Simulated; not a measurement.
Take Ge in the diamond structure (space group Fd-3m, No. 227; a = 5.762 Å) as the base.

The other end (x = 1) is Sn in the diamond structure (space group Fd-3m, No. 227): 36.85 Å³/atom, gap zero.

Method: plane-wave PAW DFT at the PBE level (unnamed code 420 eV), no spin-orbit coupling, earlier PAW set.

For the base:

| Item | Value |
|---|---|
| Shortest interatomic distance | 4.715 bohr |
| Band gap | zero |

The change: Sn replaces 50.0 % of the Ge, ordered in a cell of 6 atoms (starting symmetry P3m1) and fully relaxed.

Starting cell:

```yaml
crystal:
  lattice:
    - [-3.12041, 0.00000, -3.12041]
    - [3.12041, -3.12041, 0.00000]
    - [-6.24083, -6.24083, 6.24083]
  atoms:
    - { symbol: Ge, position: [0.66667, 0.33333, 0.83333] }
    - { symbol: Ge, position: [0.00000, 0.00000, 0.50000] }
    - { symbol: Sn, position: [0.33333, 0.66667, 0.16667] }
    - { symbol: Sn, position: [0.00000, 0.00000, 0.75000] }
    - { symbol: Ge, position: [0.33333, 0.66667, 0.41667] }
    - { symbol: Sn, position: [0.66667, 0.33333, 0.08333] }
```

**Question.** Predict the new mixing energy.

**Answer.** The mixing energy comes out as +0.08 eV/atom (to 0.01 eV only: unlike meshes or grids).

**Question.** Predict the new shortest interatomic distance.

**Answer.** The shortest interatomic distance rises by 0.262 bohr, from 4.715 bohr to 4.977 bohr.

**Question.** Estimate the effect on the deviation of the volume from the linear.

**Answer.** The deviation of the volume from the linear (Vegard-type) interpolation amounts to -0.3 %.

**Question.** What does the calculation give for the band gap after the change?

**Answer.** The band gap stays zero.

Each cell is one ordered arrangement of few atoms, which overstates ordering effects compared with a random alloy. Whether these cells are dynamically stable was not tested. The final runs are not spin-polarised. A zero or small gap of Ge can be the functional's error rather than a property of the material.
